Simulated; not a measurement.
Time series of an NVE run of Pd (fcc), cell Pd32, begun in the crystal structure, at a fixed volume set for about 7 GPa [in the run: it stayed crystalline; density 11.85 g/cm³]. The numbers are results of PBE (plane waves, PAW), not measurements. Free energies are counted from the first row's. On the run's last frame a denser k-mesh moved the forces by 0.027 eV/Å rms, the static pressure by -0.32 GPa and the free energy by -20 meV/atom, which is about how far such values are converged.

| t (fs) | F − F0 (eV) | E_kin (eV) | P (GPa) |
|---|---|---|---|
| 0.0 | 0.000 | 0.967 | 7.67 |
| 112.0 | -0.389 | 1.354 | 7.25 |
| 224.0 | -0.300 | 1.266 | 7.37 |
| 336.0 | -0.237 | 1.203 | 7.43 |
| 448.0 | -0.329 | 1.294 | 7.33 |
| 560.0 | -0.109 | 1.075 | 7.57 |
| 672.0 | -0.380 | 1.345 | 7.27 |
| 784.0 | -0.495 | 1.460 | 7.13 |
| 896.0 | 0.039 | 0.928 | 7.71 |
| 1008.0 | -0.252 | 1.218 | 7.44 |
| 1120.0 | -0.252 | 1.217 | 7.37 |
| 1232.0 | -0.192 | 1.157 | 7.44 |
| 1344.0 | -0.315 | 1.280 | 7.34 |
| 1456.0 | -0.180 | 1.145 | 7.47 |
| 1568.0 | -0.131 | 1.097 | 7.54 |
| 1680.0 | -0.318 | 1.283 | 7.33 |
| 1792.0 | -0.408 | 1.373 | 7.24 |
| 1904.0 | -0.224 | 1.190 | 7.45 |
| 2016.0 | -0.172 | 1.138 | 7.47 |
| 2128.0 | -0.455 | 1.420 | 7.21 |
| 2240.0 | -0.327 | 1.292 | 7.30 |
| 2352.0 | -0.275 | 1.241 | 7.34 |
| 2464.0 | -0.499 | 1.464 | 7.16 |
| 2576.0 | -0.209 | 1.174 | 7.46 |
| 2688.0 | -0.413 | 1.377 | 7.24 |
| 2800.0 | -0.472 | 1.436 | 7.15 |
| 2912.0 | -0.166 | 1.132 | 7.48 |
| 3024.0 | -0.426 | 1.391 | 7.24 |
| 3136.0 | -0.270 | 1.235 | 7.36 |
| 3248.0 | -0.297 | 1.263 | 7.34 |
| 3360.0 | -0.347 | 1.313 | 7.30 |
| 3472.0 | -0.148 | 1.114 | 7.48 |
| 3584.0 | -0.321 | 1.286 | 7.32 |
| 3696.0 | -0.247 | 1.212 | 7.42 |
| 3808.0 | -0.096 | 1.062 | 7.53 |
| 3920.0 | -0.358 | 1.323 | 7.28 |
| 4032.0 | -0.214 | 1.179 | 7.43 |
| 4144.0 | -0.020 | 0.986 | 7.63 |
| 4256.0 | -0.365 | 1.330 | 7.27 |
| 4368.0 | -0.122 | 1.087 | 7.53 |
| 4480.0 | -0.293 | 1.259 | 7.39 |
| 4592.0 | -0.241 | 1.206 | 7.40 |
| 4704.0 | -0.157 | 1.122 | 7.49 |
| 4816.0 | -0.360 | 1.325 | 7.33 |
| 4928.0 | -0.438 | 1.402 | 7.20 |
| 5040.0 | -0.218 | 1.183 | 7.46 |
| 5152.0 | -0.363 | 1.328 | 7.30 |
| 5264.0 | -0.367 | 1.332 | 7.30 |
| 5376.0 | -0.333 | 1.298 | 7.31 |
| 5488.0 | -0.207 | 1.172 | 7.44 |
| 5600.0 | -0.450 | 1.415 | 7.18 |

Q: Estimate the mean temperature and pressure of the run and judge its energy conservation.

A: With 3N − 3 = 93 degrees of freedom, T = 2⟨E_kin⟩/((3N − 3)k_B) = 311 ± 1 K over all steps; mean pressure 7.37 GPa; F + E_kin drifts by 0.00 meV/atom per ps, negligible against the kinetic energy.
